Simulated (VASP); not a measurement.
# PbO: transverse stress against strain

PbO (litharge, P4/nmm, 22.430 Å³/atom and stress up to 0.07 GPa in the relaxed cell, c along z) under an equal strain ε along x and y, with z held. PBE in VASP (plane waves, PAW), 600 eV, 8×8×6 Γ-centred mesh, Gaussian smearing 0.05 eV; ions are relaxed within the symmetry of each strained cell, but were not relaxed anew at zero strain, so the stress there lies out of line with its neighbours. Against the start cell, which lies near the measured one, the relaxed cell differs by 12.8 % in volume and 8.6 % in c; the values below rest on it. Stress is positive for a compressed cell.

Here s stands for strain and y for stress zz.

| strain (%) | stress zz (GPa) |
|---|---|
| -3.00 | ? |
| -1.50 | 0.36 |
| -1.00 | 0.27 |
| -0.50 | 0.19 |
| 0.00 | 0.07 |
| 0.50 | 0.05 |
| 1.00 | 0.00 |
| 1.50 | -0.04 |

Fit y of the 7 rows that show it with a straight line. Means: s 0, y 0.129. About the means, the sum of products is -0.94000 and the sum of squares of s is 7.0000; the slope is their ratio. Least squares gives y = 0.129 - 0.1343·s. Residuals (row less fit): 0.030, 0.007, -0.006, -0.059, -0.012, 0.005, 0.032; standard error 0.034 (degrees of freedom: 5). The slope gives the elastic constant 2C13 = 13 ± 1 GPa (± standard error of the fit, which holds the terms cut off).

Q: What does the fit predict for y at s = -3.00, and how far is the calculated value from it?

A: y = 0.129 - 0.1343 × (-3.0) = 0.532 GPa. The calculation gives 0.64 GPa, 0.108 GPa above the prediction (15.9 % of the range of y in the table). The row lies outside the fitted rows, so this is an extrapolation. From the scatter of the fitted rows alone, a prediction at this place has a standard error of 0.052 GPa, so the miss is 2.1 times that.

A polynomial of degree 2 through the 12 other runs of the series gives 0.65 there, so most of the miss is curvature that the fit leaves out. Spin-orbit coupling is left out, which can shift these values for the heavy elements here. For PbO: without a dispersion term in the relaxation, distances and binding between the weakly bound layers, chains or molecules are unreliable, and so is what depends on them. The largest residual, at zero strain, reflects the ions that were not relaxed anew there, and much of the fit's scatter is this artefact. It leaves the slope alone, since s = 0 is the mean of the fitted strains.
